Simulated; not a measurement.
The structure below was relaxed with the program, r2SCAN+rVV10, PAW, cutoff 500 eV, no spin-orbit coupling.

```yaml
crystal:
  lattice:
    - [-2.00396, 6.46005, 2.11511]
    - [2.00396, -6.46005, 2.11511]
    - [2.00396, 6.46005, -2.11511]
  atoms:
    - { symbol: Sn, position: [0.99922, 0.85955, 0.13967] }
    - { symbol: S, position: [0.44513, 0.78374, 0.66139] }
    - { symbol: S, position: [0.12234, 0.78374, 0.33861] }
    - { symbol: Sn, position: [0.71989, 0.85955, 0.86033] }
```

### Question
Find the space group and the Wyckoff positions.

### Answer
Space group Imm2 (No. 44); a = 4.008 Å, b = 12.920 Å, c = 4.230 Å, α = 90.00°, β = 90.00°, γ = 90.00°

```tsv
atom	site	symmetry	x	y	z
Sn	4d	m..	0.0000	0.1397	0.8596
S	4d	m..	0.5000	0.1614	0.2837
```

Whether these cells are dynamically stable was not tested. The cell was made from SnS in the GeS type structure (space group Pnma, No. 62; layered, stacked along the Cartesian x axis) by this change: the layers are restacked (one layer a cell, next layer shifted by [1/2, 1/2], start Imm2; a/√3 is a third of the long diagonal of a hexagonal layer's cell, and shifts in brackets are in units of the in-plane vectors) and relaxed.
